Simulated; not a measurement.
# The (100) surface of tetragonal PbTiO3 in its 1x1 cell (cut with top plane O + Pb, bottom plane O + Pb), relaxed from an ideal cut (the real face may reconstruct), outermost plane spacing 1.92 Å in the ideal cut (one of several cuts of this face), with 1 Pb, 1 O a cell over the bulk's ratio

These are PBE (plane waves to 420 eV, PAW) values and carry that method's errors.

Set-up: bulk cell with a = 3.84 Å and c = 4.78 Å (c in the surface plane), the overstretched tetragonal shape that PBE gives, far from the real crystal's milder one; 17 atoms, O10Pb4Ti3, 11.5 Å thick at the start; mesh 7x6x1; 0.025 eV smearing; dipole correction on; all atoms relaxed; start symmetry kept, larger cells not searched; no spin, no spin-orbit, no U.

```yaml
ionisation potential (bulk valence edge below the top vacuum level): 4.62 eV
energy_released_by_relaxation: 0.46 eV (whole slab cell, both faces)
cost: around 7 core-minutes (rough)
```
